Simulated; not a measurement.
Starting geometry of a relaxation of a model of amorphous Sb22Se33, as a machine-learned potential (CHGNet) left it. It is a model cell: composition and starting density were chosen by hand, and all elements were melted together.

```
Sb2Se3
1.0
   11.86860     0.00000     0.00000
    0.00000    11.86860     0.00000
    0.00000     0.00000    11.86860
Sb Se
22 33
Direct
  0.58474   0.74023   0.85931
  0.19870   0.70920   0.30982
  0.17547   0.46361   0.69316
  0.77618   0.45083   0.42969
  0.31835   0.35103   0.98928
  0.96524   0.92896   0.43748
  0.56087   0.14989   0.78312
  0.54708   0.87191   0.56839
  0.81867   0.68353   0.24678
  0.93228   0.36140   0.08900
  0.86812   0.19175   0.60064
  0.20162   0.81830   0.64732
  0.41599   0.47028   0.42034
  0.15142   0.19063   0.45590
  0.77329   0.92840   0.04926
  0.02522   0.66087   0.95325
  0.66342   0.46482   0.89148
  0.08803   0.06845   0.14010
  0.60731   0.16675   0.35496
  0.48967   0.74798   0.18090
  0.85752   0.72097   0.66943
  0.42016   0.08126   0.11441
  0.27613   0.26699   0.61836
  0.33628   0.67060   0.49896
  0.75715   0.79218   0.45860
  0.29901   0.52287   0.23718
  0.17329   0.97067   0.35991
  0.59455   0.58626   0.33609
  0.55895   0.97574   0.93415
  0.52657   0.25954   0.00935
  0.05345   0.05465   0.62080
  0.90225   0.13796   0.02787
  0.40643   0.23981   0.27362
  0.21261   0.67523   0.82458
  0.62874   0.94590   0.21736
  0.76189   0.66943   0.99186
  0.45275   0.03779   0.46232
  0.00495   0.57595   0.19280
  0.95392   0.83970   0.83567
  0.38212   0.42348   0.78865
  0.75308   0.28189   0.80513
  0.74898   0.36439   0.22195
  0.37959   0.92316   0.71971
  0.48404   0.59743   0.00892
  0.86460   0.12335   0.38261
  0.69766   0.01265   0.66971
  0.60884   0.32683   0.51917
  0.02354   0.68890   0.53130
  0.97645   0.37616   0.52811
  0.94894   0.85990   0.17961
  0.05278   0.43012   0.87908
  0.24523   0.13751   0.96597
  0.28984   0.82696   0.13369
  0.64670   0.58863   0.69903
  0.09891   0.27413   0.22513
```

These are PBE-D3(BJ), scalar-relativistic without spin-orbit coupling, PAW (unnamed code default set, large-core Se) (plane waves to 420 eV) values and carry that method's errors. Sampling: one k-point at (1/4, 1/4, 1/4); Fermi-Dirac width 0.05 eV; no spin polarisation. The cell may change its volume and shape.

Neighbours within Sb-Sb 3.34 Å, Sb-Se 3.04 Å, Se-Se 2.76 Å count as bonded.

Question: What does the relaxation do?

Answer: The energy falls by 148 meV/atom in 83 steps, and the largest force component goes from 0.98 to 0.023 eV/Å. The run converged. The volume changes by -7.9 %, to 1539.2 Å³ (the energy change holds a step of up to some meV/atom where a fresh plane-wave basis is taken at the new cell). Stress components of up to 0.0 GPa stay. Mean coordination at one set of cut-offs (metal atoms count anions alone where O, N, F or Cl are present): Sb 3.86 to 3.82, Se 2.58 to 2.36.

Question: Which 6 atoms move most, and how (Å, apart from the cell's own change and a common shift)?

Answer: 
| atom | dx | dy | dz |
|---|---|---|---|
| Se43 | 1.92 | -2.40 | -0.67 |
| Se41 | -0.87 | -1.22 | 2.14 |
| Se25 | 1.10 | -0.75 | 1.94 |
| Sb21 | 1.32 | -1.70 | 0.57 |
| Se54 | 1.07 | -1.25 | 1.25 |
| Sb15 | 0.84 | 1.08 | -1.41 |
